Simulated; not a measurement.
AlP (F-43m), r2SCAN with spin-orbit coupling, rigid bands run with an electronic-structure code. Band gap 1.90 eV, N_c = 1.74e19 cm⁻³ and N_v = 5.75e19 cm⁻³ at 300 K, conductivity masses of 0.337 mₑ (electrons) and 0.689 mₑ (holes). Take k_BT = 0.02585 eV.

Task: What built-in voltage has an abrupt junction with N_A = 1e16 and N_D = 1e17 cm⁻³, all dopants ionised?

Result: V_bi = E_g/e − (k_BT/e) ln(N_c N_v/(N_A N_D)) = 1.90 − 0.02585 × 13.82 = 1.54 V, for the computed gap.

Task: A film of it is 3 nm thick. Estimate the confinement energies in an infinite well.

Result: ħ²π²/(2m t²) = 0.376 eV·nm²/(m/mₑ × t²) gives 124 meV for electrons and 60.6 meV for holes, so the gap would widen to about 2.08 eV. Finite barriers and nonparabolic bands lower this, and with several valleys or bands the heaviest mass along the normal sets the lowest level, not this average.

Task: What thermal injection velocity √(2k_BT/πm) limits a ballistic channel?

Result: 9.27e6 cm/s for electrons and 6.48e6 cm/s for holes, a ratio of √(m_h/m_e) = 1.43, for dilute carriers.

Rigid bands with the computed gap; masses take one relaxation time for all states. Geometry: cell and atoms relaxed with PBEsol.
